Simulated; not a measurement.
A structure of (Zr,Ti)SiO4 alloy cell TiZrO8Si2 (zircon start) off equilibrium:

```xyz
24
Lattice="0.0000 0.0000 -5.9695 0.0000 6.5685 0.0000 6.5685 0.0000 0.0000" Properties=species:S:1:pos:R:3 pbc="T T T"
Ti     0.0000     0.0000     0.0000
Ti     3.2843     3.2843    -2.9848
Zr     0.0000     3.2843    -4.4771
Zr     3.2843     0.0000    -1.4924
Si     3.2843     0.0000    -4.4771
Si     0.0000     3.2843    -1.4924
Si     0.0000     0.0000    -2.9848
Si     3.2843     3.2843     0.0000
O      3.2843     2.0932    -1.1151
O      0.0000     5.3775    -4.0998
O      4.5320     0.0000    -5.5503
O      1.2477     3.2843    -2.5656
O      6.5685     1.1910    -4.0998
O      3.2843     4.4753    -1.1151
O      2.0365     0.0000    -5.5503
O      5.3208     3.2843    -2.5656
O      3.2843     1.2477    -3.4040
O      0.0000     4.5320    -0.4192
O      1.1910     0.0000    -1.8697
O      4.4753     3.2843    -4.8545
O      3.2843     5.3208    -3.4040
O      0.0000     2.0365    -0.4192
O      2.0932     3.2843    -4.8545
O      5.3775     0.0000    -1.8697
```

Calculation: PBE (plane waves to 420 eV, PAW). Spin–orbit coupling is left out; the runs are not spin-polarised. Its k-point mesh 4×4×4, Fermi–Dirac width 0.01 eV.

**Question.** What forces act on the atoms (eV/Å, in the order given), and what is the pressure?

**Answer.** 
```tsv
atom	Fx	Fy	Fz
Ti1	0.000	0.000	0.000
Ti2	0.000	0.000	0.000
Zr3	0.000	0.000	0.000
Zr4	0.000	0.000	0.000
Si5	0.000	0.000	0.000
Si6	0.000	0.000	0.000
Si7	0.000	0.000	0.000
Si8	0.000	0.000	0.000
O9	0.000	-0.108	-0.042
O10	0.000	-0.108	-0.042
O11	0.030	0.000	-0.094
O12	0.030	0.000	-0.094
O13	0.000	0.108	-0.042
O14	0.000	0.108	-0.042
O15	-0.030	0.000	-0.094
O16	-0.030	0.000	-0.094
O17	0.000	0.030	0.094
O18	0.000	0.030	0.094
O19	0.108	0.000	0.042
O20	0.108	0.000	0.042
O21	0.000	-0.030	0.094
O22	0.000	-0.030	0.094
O23	-0.108	0.000	0.042
O24	-0.108	0.000	0.042
```

Pressure: -2.23 GPa.
